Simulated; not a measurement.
**Rock-salt LuN**

All values below come from PBE (plane waves, PAW).

Run with plane-wave cutoff 500 eV, scalar-relativistic PAW data made under PBE.

Cell: relaxed at this level.

| Quantity | Value |
|---|---|
| surface energy of the (100) face | 1.13 J/m² |

The slab of 12 atoms is relaxed and unreconstructed.

Spin–orbit coupling is not included.

Computed values are for the static lattice.
